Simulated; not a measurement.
End structure of the 1x1 (0001) surface of MoP (cut with top plane P):

```xyz
7
Lattice="3.2423 0.0000 0.0000 -1.6211 2.8079 0.0000 0.0000 0.0000 29.0000" Properties=species:S:1:pos:R:3 pbc="T T T"
P      1.6211     0.9360     9.7168
Mo     0.0000     0.0000    11.2877
P      1.6211     0.9360    12.9186
Mo     0.0000     0.0000    14.5000
P      1.6211     0.9360    16.0814
Mo     0.0000     0.0000    17.7123
P      1.6211     0.9360    19.2832
```

Model: 7-atom slab, 9.6 Å thick at the start (thin: gaps and levels are the slab's own), 10x10x1 mesh, Fermi-Dirac 0.1 eV, dipole correction, 3 atoms held, the rest relaxed; held to the start's symmetry, so lower structures may exist; no spin, no spin-orbit, no U.

**Question.** Give the work function of the top face at the level the program with PBE.

**Answer.** 5.55 eV
